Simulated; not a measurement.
System: CsCl-type AlPd (cell taken from a computed entry). Method: r²SCAN (plane waves, PAW).

Numerical settings: plane-wave cutoff 500 eV, 18×18×18 k mesh, Fermi–Dirac smearing 0.1 eV, scalar-relativistic PAW data made under PBE.

Computed at the level's own relaxed cell.

Question: Estimate the equilibrium volume per atom and lattice constant a that the calculation returns.

Answer: 
equilibrium volume per atom: 14.21 Å³/atom
lattice constant a: 3.052 Å

The run finds no gap.

Note: the relaxation could not lower the start's symmetry, so the cell can be a saddle point above a distorted one.

Static lattice: no zero-point or thermal effects.
